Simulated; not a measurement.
The starting structures come from a database of crystals and need not be the phases stable at ambient conditions.

By PBEsol, the system below comes out a metal.

Crystal: NbC (P6_3/mmc, NiAs type, not sure to be the ambient phase, 4 atoms a cell, 11.4 Å³ an atom, -11 GPa at this level); planes in its conventional cell.

Computed with PBEsol (plane waves, PAW).

G/A = (e²/h) × open channels of both spins per area, as a mean over 0.1 eV about the Fermi level, without spin-orbit coupling, for the cells as given.

```json
[
 {"plane": "(100)", "area (Å²)": "16.8", "G/A (10¹⁵ S/m²)": "0.57"},
 {"plane": "(001)", "area (Å²)": "8.5", "G/A (10¹⁵ S/m²)": "___"},
 {"plane": "(110)", "area (Å²)": "29.1", "G/A (10¹⁵ S/m²)": "___"}
]
```

Some entries are withheld; supply them.


- (001), G/A (10¹⁵ S/m²): 1.2
- (110), G/A (10¹⁵ S/m²): 0.58
